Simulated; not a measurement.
The parent structure is SnS (space group Pnma, No. 62).

```cif
data_S4Sn4
_chemical_formula_sum 'Sn4 S4'
_space_group_name_H-M_alt 'Pnma'
_space_group_IT_number 62
_space_group_name_Hall '-P 2ac 2n'
_cell_length_a 10.91161
_cell_length_b 3.95337
_cell_length_c 4.11206
_cell_angle_alpha 90.000
_cell_angle_beta 90.000
_cell_angle_gamma 90.000
loop_
_atom_site_label
_atom_site_type_symbol
_atom_site_symmetry_multiplicity
_atom_site_Wyckoff_symbol
_atom_site_fract_x
_atom_site_fract_y
_atom_site_fract_z
_atom_site_occupancy
Sn1 Sn 4 c 0.38278 0.25000 0.40718 1
S1 S 4 c 0.14487 0.25000 0.47618 1
```

Level of theory: PBEsol-D3(BJ), no spin-orbit coupling.

Carriers are added at fixed cell with a uniform background; the Fermi–Dirac width is that of 300 K.

One change was made to it. Results:

```csv
quantity,base,after
gap between the host's bands,0.30 eV,0.12 eV
largest internal atomic displacement,–,0.064 Å
```

### Question
Which of these changes matches the shifts?
(A) electrons 7.0×10^21 cm⁻³
(B) holes 5.0×10^21 cm⁻³
(C) electrons 5.0×10^21 cm⁻³
(D) holes 7.0×10^21 cm⁻³

### Answer
C, electrons 5.0×10^21 cm⁻³. For comparison, the gap between the host's bands in the other runs: electrons 7.0×10^21 cm⁻³ gives zero; holes 7.0×10^21 cm⁻³ gives zero, in a cell whose atoms relaxed from Pnma to the higher-symmetry Immm structure; holes 5.0×10^21 cm⁻³ gives 0.46 eV.

Carriers are added with a uniform compensating background; total energy and stress of such cells depend on the potential's zero and are not compared; many-body gap narrowing is missing at this level. Whether these cells are dynamically stable was not tested. The final runs are not spin-polarised. Gaps under 0.05 eV, about the width of the smearing, are given as zero.
